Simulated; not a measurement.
## Point defect Al on the Si site + 1 H in 3C silicon carbide

All values below come from PBE, PAW (plane waves to 420 eV). Details: 64-site cell; 2×2×2 shifted k-points; start: the Si site; H at the bond centre; energies good to tenths of an eV.

Neighbours after relaxation, in Å: of the Al atom: H 1.71, C 1.91, C 1.91, C 1.98, C 2.31; of the H atom: C 1.11, Al 1.71, C 2.13, Si 2.14, Si 2.14, C 2.54, C 2.54.

Formation energies E_f are those of the neutral cell. Chemical conditions: C-rich (Δμ(Si) = -0.41 eV, Δμ(H) = -0.32 eV, Δμ(Al) = -0.16 eV, bounded by CH4 molecule, Al4C3 (R-3m); only phases computed here count, gases as isolated molecules at 0 K). Reference phases: Al: fcc Al, H: H2 molecule in a box, Si: silicon.

```tsv
charge	moment (μB)	largest move off a lattice site (Å)	E_f, C-rich (eV)
0	not spin-polarised	0.27	1.93
```

These values are for this one start; other places for the H atom aren't compared here.
